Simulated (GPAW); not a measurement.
**Short convergence ladders for the (100) slab of LiI (cut from a parent of space group no. 225; 4 atoms in the cell)**

```
CELL_PARAMETERS angstrom
      4.27807     0.00000     0.00000
     -4.27807     4.27807     0.00000
      0.00000     0.00000    17.02501
ATOMIC_POSITIONS crystal
  I  0.00000 0.00000 0.41116
  I  0.00000 0.50000 0.58884
  Li 0.00000 0.00000 0.58884
  Li 0.00000 0.50000 0.41116
```

Base method: PBE, GPAW PAW datasets PBE (gpaw-data 1.0.1) (plane waves; GPAW 25.7.0).

Base settings: mode = pw; ecut = 600 eV; xc = PBE; kpts = 4 4 1; mesh shift (steps) = 0 0 0; occupations.name = fermi-dirac; occupations.width = 0.05 eV; nbands = -10; symmetry.symmorphic = false; symmetry.tolerance = 0.0005.

The count of work is k-points × plane waves × bands × iterations; it is no time. Core times come from one kind of shared machine, to one figure; runs under 30 s give none.

**The vacuum**

Moved along: nbands, convergence.bands.

The mesh stays at the base's, so the ladder's end is converged at best in this setting alone.

Only quantities that move along the ladder and can be compared are tabulated.

```tsv
vacuum between outermost atoms (Å)	free energy less the last step's (meV/atom)	largest difference of a force vector from the last step's (eV/Å)	count of work / last	core time / last (rough)
3.0	-128.26	0.289	0.12	–
4.0	-52.97	0.152	0.15	–
5.0	-14.75	0.040	0.17	–
6.0	-3.67	0.010	0.23	0.3
7.0	-0.76	0.005	0.23	0.3
8.0	-0.12	0.001	0.32	0.3
10.0	0.00	0.004	0.34	–
12.0	0.00	0.005	0.43	0.3
14.0	0.00	0.001	0.57	0.5
20.0	0.00	0.000	0.70	0.5
30.0	0.00	0.000	1.0	1
```

At 3.0 Å the gap is about the layer spacing inside the slab, so that row is nearly the bulk crystal. Its energy difference mixes the cost of cleaving it with the error of having only one k-point across the layers, so it is no measure of the surface energy. The other short gaps can carry some of this error too.

Smallest vacuum between outermost atoms (Å) that holds the forces within 0.02 eV/Å of the last step, with all finer ones: 6.0, at 0.23 of the last step's count of work and about 0.3 of the last step's time; the step before is off by 0.040 eV/Å.

Smallest vacuum between outermost atoms (Å) that holds the free energy within 2 meV/atom of the last step, with all finer ones: 7.0, at 0.23 of the last step's count of work and about 0.3 of the last step's time; the step before is off by 3.7 meV/atom.

**The k-point mesh**

Moved along: nbands, convergence.bands.

Only quantities that move along the ladder and can be compared are tabulated.

| kpts | free energy less the last step's (meV/atom) | largest difference of a force vector from the last step's (eV/Å) | count of work / last | core time / last (rough) |
|---|---|---|---|---|
| 2 2 1 | 132.34 | 0.147 | 0.035 | 0.08 |
| 3 3 1 | 18.50 | 0.022 | 0.032 | 0.07 |
| 4 4 1 | 3.15 | 0.006 | 0.086 | 0.1 |
| 5 5 1 | 0.63 | 0.007 | 0.086 | 0.1 |
| 6 6 1 | 0.13 | 0.006 | 0.12 | 0.2 |
| 7 7 1 | 0.03 | 0.003 | 0.15 | 0.2 |
| 8 8 1 | 0.01 | 0.002 | 0.20 | 0.2 |
| 9 9 1 | 0.00 | 0.001 | 0.23 | 0.2 |
| 11 11 1 | 0.00 | 0.002 | 0.32 | 0.3 |
| 13 13 1 | 0.00 | 0.002 | 0.44 | 0.5 |
| 17 17 1 | 0.00 | 0.000 | 0.73 | 0.9 |
| 20 20 1 | 0.00 | 0.000 | 1.0 | 1 |

Coarsest kpts that holds the free energy within 1 meV/atom of the last step, with all finer ones: 5 5 1, at 0.086 of the last step's count of work and about 0.1 of the last step's time; the step before is off by 3.1 meV/atom.

Coarsest kpts that holds the forces within 0.01 eV/Å of the last step, with all finer ones: 4 4 1, at 0.086 of the last step's count of work and about 0.1 of the last step's time; the step before is off by 0.022 eV/Å.

**The plane-wave cutoff**

Moved along: nbands, convergence.bands.

The mesh stays at the base's, so the ladder's end is converged at best in this setting alone.

Only quantities that move along the ladder and can be compared are tabulated.

```csv
ecut,free energy less the last step's (meV/atom),count of work / last,core time / last (rough)
300 eV,1.98,0.14,–
360 eV,0.56,0.20,–
420 eV,0.46,0.23,0.2
510 eV,0.23,0.32,–
600 eV,0.21,0.45,0.4
720 eV,0.09,0.52,0.5
900 eV,0.01,0.61,0.5
1200 eV,0.00,1.0,1
```

Coarsest ecut that holds the free energy within 0.5 meV/atom of the last step, with all finer ones: 420 eV, at 0.23 of the last step's count of work and about 0.2 of the last step's time; the step before is off by 0.56 meV/atom.

On the base run: the starting cell has typed, rounded lattice constants, without a prior relaxation at this level. The slab is cut from that crystal, and its faces are unrelaxed. Its lattice was rescaled by up to half a per cent. Spin polarisation is off, which suits this closed-shell ionic crystal and its non-polar (100) faces.

Left out of this page: 1 run of the series outside the window shown, repeating another row's setting, or not comparable.
